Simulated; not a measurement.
Cubic perovskite RbCdF3, treated with RPBE (PAW).

Settings: plane-wave cutoff 520 eV, scalar-relativistic PAW data made under PBE.

Computed at the level's own relaxed cell.

Task: Give the computed equilibrium volume per atom and lattice parameter a.

Result: 
- equilibrium volume per atom: 19.28 Å³/atom
- lattice parameter a: 4.585 Å

Note: the relaxation could not lower the start's symmetry, so the cell can be a saddle point above a distorted one.

The computed numbers hold no vibrational or temperature effects.

The result took very roughly 80 core-seconds.
